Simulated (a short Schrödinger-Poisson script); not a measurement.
# MOS inversion layer, ZrO2 on p-type Si(100)

System: MOS inversion layer, ZrO2 on p-type Si(100), at 400 K.

| layer | material | thickness (nm) | Na (cm⁻³) |
|---|---|---|---|
| 1 | ZrO2 | 10.2 | - |
| 2 | Si | 1900 | 5.2e16 |

Constants are typed, rounded textbook-type inputs, not results; the design itself was drawn at random and stands for no fabricated device. ZrO2: permittivity 25, conduction-band edge (eV) 1.45, gap (eV) 5.7, electron mass (mₑ) 0.3. Si: permittivity 11.7, conduction-band edge (eV) 0, gap (eV) 1.124, Nv at 300 K (cm⁻³) 3.1e19.

Channel valleys (confinement mass, in-plane density-of-states mass, number): Δ2 0.916, 0.19, 2; Δ4 0.19, 0.417, 4. At the gate the conduction-band edge of layer 1 lies 1.97 eV − eVg above the Fermi level of the channel; the field vanishes at the back. Gaps are held at their typed values at every temperature. Mesh 0.03 nm at interfaces.

Solved with a short Schrödinger-Poisson script written for these runs: 1D Poisson equation in equilibrium, electrons quantum, Hartree (BenDaniel-Duke, 12 states a valley, the channel's in-plane mass for all, wave functions ending at the dielectric), parabolic valleys, classical holes, full ionisation, no traps, pinning or gate leakage.

```csv
Vg (V),electrons (cm⁻²),C (μF/cm²),Δ2 E0 (meV),Δ2 E1 (meV),Δ4 E0 (meV),Δ4 E1 (meV)
0.3,4.23e9,0.0990,303.4,330.5,328.4,373.2
0.4,5.26e10,0.259,213.8,243.0,240.7,288.5
0.5,3.28e11,0.737,145.9,179.6,177.2,229.5
0.6,8.95e11,1.09,104.6,145.5,142.7,200.8
0.7,1.64e12,1.28,77.4,125.8,122.8,186.1
0.8,2.47e12,1.41,57.4,113.0,109.7,177.5
0.9,3.38e12,1.49,41.5,103.8,100.4,172.0
1,4.32e12,1.55,28.4,96.9,93.2,168.1
1.1,5.30e12,1.59,17.0,91.3,87.5,165.2
1.2,6.31e12,1.63,6.9,86.6,82.8,163.0
1.3,7.33e12,1.65,-2.2,82.6,78.7,161.2
```

Subbands count from the Fermi level.
